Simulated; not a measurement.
**CoAl (1 1 0) on beta Si3N4 (1 0 0) (film strained to the substrate, started from cuts of the bulks and a machine-learned relaxation; slabs Si10N16 and Al10Co10, which can lie off the formulas)**

A periodic stack without vacuum, CoAl (1 1 0) on beta Si3N4 (1 0 0) (film strained to the substrate, started from cuts of the bulks and a machine-learned relaxation; slabs Si10N16 and Al10Co10, which can lie off the formulas): substrate slab Si10N16, film Al10Co10, surface cells [[0, -1], [1, -1]] and [[1, 0], [1, 2]], film strained by -5.0 and +2.6 %, outermost planes N/N and AlCo/AlCo as cut, which need not be the usual terminations and can put a slab off its formula.

The start was prepared with a machine-learned potential, and the result is one local minimum, with the in-plane cell held and forces under 0.04 eV/Å; the film can end far from its bulk form.

All values below come from PBE (plane waves to 420 eV, PAW). No spin–orbit coupling; the runs are not spin-polarised; PBE gaps are too small against experiment. Its k-point mesh 9×4×1, Fermi–Dirac width 0.05 eV.

```
Quantity                                                                                    Value
--------------------------------------------------------------------------------  ---------------
interface area                                                                            22.4 Å²
period                                                                                    22.36 Å
heights between the nearest atoms of the two slabs at the two interfaces          0.69 and 0.69 Å
Al–N contacts across the interfaces within 1.22 times the sum of covalent radii   10, mean 1.98 Å
Co–N contacts across the interfaces within 1.22 times the sum of covalent radii    6, mean 2.13 Å
Co–Si contacts across the interfaces within 1.22 times the sum of covalent radii   4, mean 2.73 Å
Al–Si contacts across the interfaces within 1.22 times the sum of covalent radii   2, mean 2.79 Å
```

```
CELL_PARAMETERS angstrom
      2.92505    -0.00275     0.10164
      2.90968     7.63359     0.74860
      1.52437     5.09891    22.94269
ATOMIC_POSITIONS crystal
  Si 0.57007 0.18102 0.20209
  Si 0.02163 0.31097 0.08113
  Si 0.18975 0.58917 0.18511
  Si 0.65695 0.71915 0.06419
  N  0.83715 0.53570 0.03309
  N  0.37346 0.36459 0.23175
  N  0.18300 0.05265 0.22301
  N  0.52870 0.27086 0.12445
  N  0.14768 0.19181 0.03007
  N  0.05922 0.84295 0.03996
  N  0.00599 0.73030 0.23142
  N  0.68049 0.63410 0.14205
  Si 0.40182 0.81534 0.25427
  Si 0.10230 0.41704 0.49926
  Si 0.56952 0.54706 0.37834
  Si 0.35749 0.32089 0.30918
  Si 0.73777 0.82522 0.48232
  Si 0.18927 0.95520 0.36136
  N  0.38584 0.77163 0.33170
  N  0.92229 0.60049 0.53037
  N  0.70002 0.29324 0.52349
  N  0.07879 0.50212 0.42140
  N  0.75331 0.40594 0.33203
  N  0.57633 0.08357 0.34045
  N  0.61160 0.94436 0.53338
  N  0.23072 0.86531 0.43900
  Al 0.55863 0.49512 0.59766
  Al 0.00728 0.02969 0.56412
  Co 0.81666 0.73086 0.60612
  Co 0.42074 0.22286 0.61104
  Al 0.88354 0.14808 0.69396
  Al 0.35625 0.65144 0.69151
  Co 0.11133 0.40182 0.69251
  Co 0.61911 0.90340 0.68694
  Al 0.13150 0.81864 0.77952
  Al 0.62744 0.31750 0.78393
  Co 0.37946 0.06807 0.78173
  Co 0.87947 0.56807 0.78172
  Al 0.40272 0.48470 0.87194
  Al 0.87541 0.98805 0.86950
  Co 0.64764 0.73432 0.87093
  Co 0.13984 0.23273 0.87653
  Al 0.75200 0.10648 0.99933
  Al 0.20025 0.64115 0.96575
  Co 0.94233 0.40532 0.95734
  Co 0.33850 0.91330 0.95241
```
